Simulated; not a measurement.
Start of a relaxation of GaN-ML on GaN-ML on GaN-ML on GaN-ML on GaN-ML (facing N atop Ga, held by symmetry; GaN-ML a predicted or substrate-bound sheet, here free):

```xyz
10
Lattice="3.2070 0.0000 0.0000 -1.6035 2.7774 0.0000 0.0000 0.0000 31.4000" Properties=species:S:1:pos:R:3 pbc="T T T"
Ga     0.0000     1.8516     9.0000
N      1.6035     0.9258     9.0000
Ga     0.0000     0.0000    12.3500
N      0.0000     1.8516    12.3500
Ga     1.6035     0.9258    15.7000
N      3.2071     0.0000    15.7000
Ga     0.0000     1.8516    19.0500
N      1.6035     0.9258    19.0500
Ga     1.6035     2.7774    22.4000
N      0.0000     1.8516    22.4000
```

Calculation: PBE+D3(BJ) (plane waves to 420 eV, PAW). No spin–orbit coupling. Its k-point mesh 12×12×1, Fermi–Dirac width 0.01 eV. A dipole correction is on.

Held fixed: the whole cell; free forces relaxed under 0.012 eV/Å.

Question: What does it relax into, and how much energy is released?

Answer: The energy falls by 0.103 eV, and the end has space group P3m1, which the start had and the run cannot lower; the largest move of an atom within the cell is 0.766 Å (Ga1).

```xyz
10
Lattice="3.2070 0.0000 0.0000 -1.6035 2.7774 0.0000 0.0000 0.0000 31.4000" Properties=species:S:1:pos:R:3 pbc="T T T"
Ga     0.0000     1.8516     9.7665
N      1.6035     0.9258     9.7160
Ga     0.0000     0.0000    12.7643
N      0.0000     1.8516    12.7112
Ga     1.6035     0.9258    15.7207
N      3.2070     0.0000    15.6667
Ga     0.0000     1.8516    18.6817
N      1.6035     0.9258    18.6313
Ga     1.6035     2.7774    21.6699
N      0.0000     1.8516    21.6716
```
